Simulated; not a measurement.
Consider a (110) superlattice of 8 layers of GaP and 2 of GaAs (both in the zinc blende type), in-plane lattice that of GaAs; the cell holds Ga10P8As2; the substrate's cell, relaxed on its own mesh, departs from cubic by 0.1 %.

Methods: PBE (plane waves to 420 eV, PAW); HSE06 (plane waves to 420 eV, PAW). Geometries and values that name no level are of the first. No spin–orbit coupling; PBE gaps are too small against experiment. Its k-point mesh 8×6×2, Fermi–Dirac width 0.01 eV. HSE06 ran on meshes of its own (4×3×1); its edges and gaps are taken over the mesh and over extra points off it, mostly where PBE has its edges.

Problem. Predict its period and gap.

Solution. 
| Item | Value |
|---|---|
| period | 19.36 Å |
| in-plane lattice vector | 4.064 Å |
| strain of bulk GaP held on this lattice, in plane and along the normal | +4.38 and +4.28 %, then -1.70 % |
| PBE gap of the superlattice over the mesh and listed points off it | 0.61 eV |
| HSE06 gap of the superlattice over the mesh and listed points off it | 1.46 eV |
